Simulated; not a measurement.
Start of a relaxation of (SiC)1/(ZnO)7 zinc blende (110) superlattice on SiC (ZnO held in this type, which need not be the stable form):

```
CELL_PARAMETERS angstrom
      3.09705     0.00000     0.00000
      0.00000     4.37979     0.00000
      0.00000     0.00000    13.44002
ATOMIC_POSITIONS crystal
  Si 0.00000 0.00000 0.00000
  C  0.50000 0.25000 0.00000
  Zn 0.50000 0.50000 0.12081
  O  0.00000 0.75000 0.12081
  Zn 0.00000 0.00000 0.24721
  O  0.50000 0.25000 0.24721
  Zn 0.50000 0.50000 0.37360
  O  0.00000 0.75000 0.37360
  Zn 0.00000 0.00000 0.50000
  O  0.50000 0.25000 0.50000
  Zn 0.50000 0.50000 0.62640
  O  0.00000 0.75000 0.62640
  Zn 0.00000 0.00000 0.75280
  O  0.50000 0.25000 0.75280
  Zn 0.50000 0.50000 0.87919
  O  0.00000 0.75000 0.87919
```

Method: PBE (plane waves to 420 eV, PAW). No spin–orbit coupling. Its k-point mesh 8×6×2, Fermi–Dirac width 0.01 eV.

Held fixed: cell quantities a, b, angles; free forces relaxed under 0.02 eV/Å.

Question: What does it relax into, and how much energy is released?

Answer: The energy falls by 1.505 eV, and the end has space group Pmm2, which the start had and the run cannot lower.

```
CELL_PARAMETERS angstrom
      3.09705     0.00000     0.00000
      0.00000     4.37979     0.00000
      0.00000     0.00000    13.45989
ATOMIC_POSITIONS crystal
  Si 0.00000 0.98467 0.00000
  C  0.50000 0.18904 0.00000
  Zn 0.50000 0.46549 0.11350
  O  0.00000 0.76829 0.10961
  Zn 0.00000 0.99736 0.24278
  O  0.50000 0.27332 0.24770
  Zn 0.50000 0.49794 0.37342
  O  0.00000 0.77616 0.37108
  Zn 0.00000 0.99566 0.50000
  O  0.50000 0.27352 0.50000
  Zn 0.50000 0.49794 0.62658
  O  0.00000 0.77616 0.62892
  Zn 0.00000 0.99736 0.75722
  O  0.50000 0.27332 0.75230
  Zn 0.50000 0.46549 0.88650
  O  0.00000 0.76829 0.89039
```
